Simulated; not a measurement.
Starting structure for the (10-11) surface of bulk hexagonal BN (AA') in its 1x1 cell (cut with top plane B, bottom plane B), outermost plane spacing 0.69 Å in the ideal cut (one of several cuts of this face).

```
CELL_PARAMETERS angstrom
      2.50645     0.00000     0.00000
     -1.25323     6.96774     0.00000
      0.00000     0.00000    28.50000
ATOMIC_POSITIONS crystal
  B  0.59669 0.19339 0.28891
  N  0.08052 0.16104 0.31304
  N  0.82243 0.64486 0.32510
  B  0.30626 0.61251 0.34922
  B  0.04817 0.09634 0.36129
  N  0.53199 0.06399 0.38541
  N  0.27391 0.54781 0.39747
  B  0.75773 0.51546 0.42160
  B  0.49964 0.99929 0.43366
  N  0.98347 0.96694 0.45778
  N  0.72538 0.45076 0.46984
  B  0.20921 0.41841 0.49397
  B  0.95112 0.90224 0.50603
  N  0.43494 0.86989 0.53016
  N  0.17686 0.35371 0.54222
  B  0.66068 0.32136 0.56634
  B  0.40259 0.80519 0.57840
  N  0.88642 0.77284 0.60253
  N  0.62833 0.25666 0.61459
  B  0.11216 0.22431 0.63871
  B  0.85407 0.70814 0.65078
  N  0.33789 0.67579 0.67490
  N  0.07981 0.15961 0.68696
  B  0.56363 0.12726 0.71109
```

All values below come from PBE with D3(BJ) dispersion (plane waves to 420 eV, PAW).

Set-up: 24 atoms, B12N12, 12.0 Å thick at the start; mesh 10x4x1; 0.025 eV smearing; dipole correction on; all atoms relaxed; held to the part of the start's symmetry that mesh and held atoms allow; no spin, no spin-orbit, no U.

Question: Which atoms move most when this structure relaxes, how far, and what energy is gained?

Answer: the energy falls by 9.26 eV; 2 B–N bonds formed; N ended outermost. Moves over a fifth of the largest (Å, atoms counted from 1):

```tsv
atom	Δx	Δy	Δz
N3	0.00	-1.79	0.34
N22	0.00	1.79	-0.34
N6	0.00	-1.22	-0.72
N19	0.00	1.22	0.72
B4	0.00	-1.33	0.34
B21	0.00	1.33	-0.34
B5	0.00	-1.03	-0.65
B20	0.00	1.03	0.65
B9	0.00	-0.89	-0.66
B16	0.00	0.89	0.66
N10	0.00	-0.65	-0.62
N15	0.00	0.65	0.62
N7	0.00	-0.68	0.40
N18	0.00	0.68	-0.40
B8	0.00	-0.47	0.44
B17	0.00	0.47	-0.44
B1	0.00	0.11	0.62
B24	0.00	-0.11	-0.62
B12	0.00	0.16	0.55
B13	0.00	-0.16	-0.55
N11	0.00	-0.08	0.51
N14	0.00	0.08	-0.51
N2	0.00	-0.39	-0.23
N23	0.00	0.39	0.23
```

Path of the relaxation:

```json
[
 {"step": "1", "E − E_final (eV)": "9.265", "largest force component (eV/Å)": "2.346"},
 {"step": "3", "E − E_final (eV)": "7.697", "largest force component (eV/Å)": "2.095"},
 {"step": "6", "E − E_final (eV)": "1.460", "largest force component (eV/Å)": "3.379"},
 {"step": "8", "E − E_final (eV)": "0.298", "largest force component (eV/Å)": "0.996"},
 {"step": "10", "E − E_final (eV)": "0.143", "largest force component (eV/Å)": "0.087"},
 {"step": "12", "E − E_final (eV)": "0.053", "largest force component (eV/Å)": "0.119"},
 {"step": "15", "E − E_final (eV)": "0.004", "largest force component (eV/Å)": "0.082"},
 {"step": "18", "E − E_final (eV)": "0.000", "largest force component (eV/Å)": "0.019"}
]
```
